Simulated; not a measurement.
Take MgSe in the rock salt structure (space group Fm-3m, No. 225; a = 5.391 Å) as the base. Axes: x, y, z lie along the cube axes.

Computed with an electronic-structure code, LDA, PAW, cutoff 420 eV, spin-orbit coupling left out.

Strains are applied to the cell and any free atomic positions relax.

One change was made to it. Results:

The electron mass becomes 0.48 mₑ along k, 0.23 mₑ across (at X) (base: 0.49 mₑ along k, 0.23 mₑ across (at X)); the band gap shrinks by 0.02 eV, from 1.72 eV to 1.70 eV.

Q: Name the change that was made.
A) uniaxial strain ε_zz = +1.00 %
B) uniaxial strain ε_zz = −2.50 %
C) uniaxial strain ε_zz = +2.50 %
D) uniaxial strain ε_zz = +2.00 %
E) uniaxial strain ε_zz = −0.50 %

A: E, uniaxial strain ε_zz = −0.50 %. For comparison, the band gap in the other runs: uniaxial strain ε_zz = +1.00 % gives 1.65 eV; uniaxial strain ε_zz = −2.50 % gives 1.64 eV; uniaxial strain ε_zz = +2.00 % gives 1.59 eV; uniaxial strain ε_zz = +2.50 % gives 1.56 eV.

Masses are band curvatures over ±0.01 Å⁻¹ around the edge. Along k means along the line from Γ to the band edge. Stability against distortions was not tested.
